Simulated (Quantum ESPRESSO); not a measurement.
## A self-consistent single point of YbAl₂Pd (Cmcm, 8 atoms in the cell) with Quantum ESPRESSO

Level of theory: PBEsol, SSSP 1.1.2 efficiency (PBE) pseudopotentials (plane waves; Quantum ESPRESSO).

The input file:

```fortran
&control
    calculation = 'scf'
    prefix = 'pwscf'
    outdir = './tmp/'
    pseudo_dir = './'
    tprnfor = .true.
    tstress = .true.
/
&system
    ibrav = 0
    nat = 8
    ntyp = 3
    ecutwfc = 60
    ecutrho = 480
    occupations = 'smearing'
    smearing = 'gauss'
    degauss = 0.0073499
    input_dft = 'pbesol'
/
&electrons
    conv_thr = 1e-10
/
ATOMIC_SPECIES
Yb   173.0540  Yb.GGA-PBE-paw-v1.0.UPF
Al    26.9815  Al.pbe-n-kjpaw_psl.1.0.0.UPF
Pd   106.4200  Pd_ONCV_PBE-1.0.oncvpsp.upf
ATOMIC_POSITIONS crystal
Yb    0.5635200000    0.4364800000    0.7500000000
Yb    0.4364800000    0.5635200000    0.2500000000
Al    0.8483600000    0.1516400000    0.9444400000
Al    0.1516400000    0.8483600000    0.0555600000
Al    0.1516400000    0.8483600000    0.4444400000
Al    0.8483600000    0.1516400000    0.5555600000
Pd    0.2839800000    0.7160200000    0.7500000000
Pd    0.7160200000    0.2839800000    0.2500000000
K_POINTS automatic
5 5 3  0 0 0
CELL_PARAMETERS bohr
   4.0491728590    -9.4137557275     0.0000000000
   4.0491728590     9.4137557275     0.0000000000
   0.0000000000     0.0000000000    13.7383656178
```

Output, abridged:

```
     file Al.pbe-n-kjpaw_psl.1.0.0.UPF: wavefunction(s)  3S 3P renormalized

     Message from routine setup:
     using ibrav=0 with symmetry is DISCOURAGED, use correct ibrav instead
     G-vector sticks info
     --------------------
     sticks:   dense  smooth     PW     G-vecs:    dense   smooth      PW
     Sum        2917    1453    427               186083    65795   10411

     bravais-lattice index     =            0
     lattice parameter (alat)  =      10.2477  a.u.
     unit-cell volume          =    1047.3560 (a.u.)^3
     number of atoms/cell      =            8
     number of atomic types    =            3
     number of electrons       =        96.00
     number of Kohn-Sham states=           58
     kinetic-energy cutoff     =      60.0000  Ry
     charge density cutoff     =     480.0000  Ry
     scf convergence threshold =      1.0E-10
     mixing beta               =       0.7000
     number of iterations used =            8  plain     mixing
     Exchange-correlation= PBESOL
                           (   1   4  10   8   0   0   0)

     crystal axes: (cart. coord. in units of alat)
               a(1) = (   0.395131  -0.918625   0.000000 )
               a(2) = (   0.395131   0.918625   0.000000 )
               a(3) = (   0.000000   0.000000   1.340634 )

     reciprocal axes: (cart. coord. in units 2 pi/alat)
               b(1) = (  1.265402 -0.544292  0.000000 )
               b(2) = (  1.265402  0.544292 -0.000000 )
               b(3) = ( -0.000000  0.000000  0.745916 )

     ./Yb.GGA-PBE-paw-v1.0.UPF
     Pseudo is Projector augmented-wave + core cor, Zval = 24.0
     Shape of augmentation charge: BESSEL
     Using radial grid of 1117 points,  8 beta functions with:
     Q(r) pseudized with 0 coefficients

     ./Al.pbe-n-kjpaw_psl.1.0.0.UPF
     Pseudo is Projector augmented-wave + core cor, Zval =  3.0
     Shape of augmentation charge: PSQ
     Using radial grid of 1135 points,  6 beta functions with:
     Q(r) pseudized with 0 coefficients

     ./Pd_ONCV_PBE-1.0.oncvpsp.upf
     Pseudo is Norm-conserving, Zval = 18.0
     Using radial grid of 1410 points,  6 beta functions with:

     atomic species   valence    mass     pseudopotential
     Yb               24.00   173.05400     Yb( 1.00)
     Al                3.00    26.98150     Al( 1.00)
     Pd               18.00   106.42000     Pd( 1.00)

      8 Sym. Ops., with inversion, found ( 4 have fractional translation)

   Cartesian axes

     site n.     atom                  positions (alat units)
         1        Yb     tau(   1) = (   0.3951313  -0.1167021   1.0054755  )
         2        Yb     tau(   2) = (   0.3951313   0.1167021   0.3351585  )
         3        Al     tau(   3) = (   0.3951313  -0.6400242   1.2661484  )
         4        Al     tau(   4) = (   0.3951313   0.6400242   0.0744856  )
         5        Al     tau(   5) = (   0.3951313   0.6400242   0.5958314  )
         6        Al     tau(   6) = (   0.3951313  -0.6400242   0.7448026  )
         7        Pd     tau(   7) = (   0.3951313   0.3968826   1.0054755  )
         8        Pd     tau(   8) = (   0.3951313  -0.3968826   0.3351585  )

     number of k points=    18  Gaussian smearing, width (Ry)=  0.0073
                       cart. coord. in units 2pi/alat
        k(    1) = (   0.0000000   0.0000000   0.0000000), wk =   0.0266667
        k(    2) = (   0.0000000   0.0000000   0.2486386), wk =   0.0533333
        k(    3) = (   0.2530804   0.1088584   0.0000000), wk =   0.1066667
   [... 15 lines left out ...]

     Dense  grid:   186083 G-vectors     FFT dimensions: (  72,  72,  96)

     Smooth grid:    65795 G-vectors     FFT dimensions: (  54,  54,  72)

     Initial potential from superposition of free atoms

     starting charge      95.9821, renormalised to      96.0000

     Self-consistent Calculation

     iteration #  1     ecut=    60.00 Ry     beta= 0.70
     Davidson diagonalization with overlap
     ethr =  1.00E-02,  avg # of iterations =  2.9

     total energy              =   -2664.40815922 Ry
     estimated scf accuracy    <       1.05182748 Ry

     iteration #  2     ecut=    60.00 Ry     beta= 0.70
     Davidson diagonalization with overlap
     ethr =  1.10E-03,  avg # of iterations = 11.5

     total energy              =   -2654.98846276 Ry
     estimated scf accuracy    <     213.10546885 Ry

     iteration #  3     ecut=    60.00 Ry     beta= 0.70
     Davidson diagonalization with overlap
     ethr =  1.10E-03,  avg # of iterations =  5.1

     total energy              =   -2664.74969443 Ry
     estimated scf accuracy    <       6.38804567 Ry

   [... 17 blocks of this kind left out ...]

     iteration # 21     ecut=    60.00 Ry     beta= 0.70
     Davidson diagonalization with overlap
     ethr =  6.59E-11,  avg # of iterations =  1.0

     total energy              =   -2665.50919140 Ry
     estimated scf accuracy    <       0.00000001 Ry

     iteration # 22     ecut=    60.00 Ry     beta= 0.70
     Davidson diagonalization with overlap
     ethr =  1.30E-11,  avg # of iterations =  2.0

     End of self-consistent calculation

          k = 0.0000 0.0000 0.0000 (  8247 PWs)   bands (ev):

   -72.9738 -72.9737 -39.3161 -39.3129 -38.6094 -38.6081 -38.5944 -38.5940
   -38.5498 -38.5496 -11.6638 -11.5789 -11.5761 -11.5483 -11.5481 -11.5349
     3.4533   5.9869   6.2450   7.9062   7.9180   7.9185   8.0638   8.2889
     8.5429   8.6581   8.6994   8.7866   8.9878  10.5833  10.6333  11.2807
    11.4676  11.9808  11.9948  11.9994  12.0108  12.0331  12.0615  12.0623
    12.0625  12.0783  12.0789  12.0893  12.1074  12.1273  12.3337  12.8487
    13.2542  13.3179  13.3632  13.5587  13.5714  14.7568  15.1165  15.3969
    15.4565  16.6203

          k = 0.0000 0.0000 0.2486 (  8202 PWs)   bands (ev):

   -72.9737 -72.9737 -39.3153 -39.3137 -38.6091 -38.6084 -38.5943 -38.5941
   -38.5497 -38.5497 -11.6404 -11.5961 -11.5716 -11.5596 -11.5448 -11.5382
     3.8022   4.7740   7.1812   7.6724   7.8969   8.0313   8.0602   8.3434
     8.4382   8.6152   8.6896   8.7596   9.6740  10.6997  10.9223  11.3075
    11.3714  11.6879  11.9998  12.0116  12.0179  12.0372  12.0524  12.0567
    12.0579  12.0749  12.0784  12.0826  12.0894  12.1094  12.1862  12.2136
    12.6077  12.6203  13.9282  14.0471  14.0693  15.2764  15.3851  15.5721
    15.5980  16.3504

   [... 16 blocks of this kind left out ...]

     the Fermi energy is    12.3404 ev

!    total energy              =   -2665.50919140 Ry
     estimated scf accuracy    <          7.7E-11 Ry
     smearing contrib. (-TS)   =      -0.00181900 Ry
     internal energy E=F+TS    =   -2665.50737239 Ry

     The total energy is F=E-TS. E is the sum of the following terms:
     one-electron contribution =   -1130.29071769 Ry
     hartree contribution      =     539.05700830 Ry
     xc contribution           =    -135.09568779 Ry
     ewald contribution        =    -851.72738491 Ry
     one-center paw contrib.   =   -1087.45059030 Ry

     convergence has been achieved in  22 iterations

     Forces acting on atoms (cartesian axes, Ry/au):

     atom    1 type  1   force =     0.00000000   -0.00244394    0.00000000
     atom    2 type  1   force =     0.00000000    0.00244394    0.00000000
     atom    3 type  2   force =     0.00000000   -0.00468554    0.00239666
     atom    4 type  2   force =     0.00000000    0.00468554   -0.00239666
     atom    5 type  2   force =     0.00000000    0.00468554    0.00239666
     atom    6 type  2   force =     0.00000000   -0.00468554   -0.00239666
     atom    7 type  3   force =     0.00000000    0.00557114    0.00000000
     atom    8 type  3   force =    -0.00000000   -0.00557114    0.00000000

     Total force =     0.013595     Total SCF correction =     0.000007

          total   stress  (Ry/bohr**3)                   (kbar)     P=      -35.84
  -0.00031389   0.00000000   0.00000000          -46.18        0.00        0.00
   0.00000000  -0.00010372   0.00000000            0.00      -15.26        0.00
   0.00000000   0.00000000  -0.00031335            0.00        0.00      -46.10

   JOB DONE.
```

The run converged in 22 iterations.

The starting cell comes from a database of computed structures (which also holds hypothetical and non-ambient phases and stackings), without a prior relaxation at this level. Spin polarisation is off. With a pressure of about -4 GPa the cell is away from its equilibrium volume at this level.

Cost on one core of a shared machine: roughly 10 min.
